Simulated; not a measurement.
Amorphous alumina (Al32O48), 80 atoms at 3.07 g/cm³, one PBE-relaxed geometry, zone centre. Methods: PBE, scalar-relativistic without spin-orbit coupling; r2SCAN, scalar-relativistic without spin-orbit coupling; HSE06, scalar-relativistic without spin-orbit coupling. Plane waves to 420 eV (r2SCAN 500 eV); exact exchange is cut at the cell's faces. At PBE the levels at the filled edge of the gap are localised (band-tail or defect states), and the nearest spread-out levels lie 4.0 eV apart at the zone centre. All rungs ran without spin polarisation.

Preparation: random packing, a CHGNet melt and quench, and a DFT relaxation. O atoms were pushed apart under 1.9 Å during the dynamics, to hinder bonds among them. The hot cell started wider than the set density and was brought back towards it in steps. It is the lowest in DFT energy of 2 quenches. It is a model cell: composition and starting density were chosen by hand, and all elements were melted together. No dispersion term was used. Its density started from a set value of 3.04 and ended at 3.07 g/cm³. Cooling (nominally 280 K/ps over its main leg) ran many orders faster than in experiment, which tends to leave more defects and strain. One small periodic cell is one sample of the glass; other quenches scatter about these values. Volume and shape were free in the relaxation.

The relaxation ran on the zone centre alone. At PBE the level gap is 3.74 eV on a 2×2×2 Γ-centred mesh, and the spacing at the zone centre alone 3.74 eV.

Task: What zone-centre spacing does r2SCAN give, roughly?

Result: 4.36 eV (+0.63 eV against PBE).

Task: What zone-centre spacing does HSE06 give, roughly?

Result: 5.43 eV (+1.69 eV against PBE).

The highest filled and the lowest empty state spread over these numbers of atoms (participation numbers): PBE: 5.8 and 70.7; r2SCAN: 4.5 and 70.2; HSE06: 4.4 and 70.3.
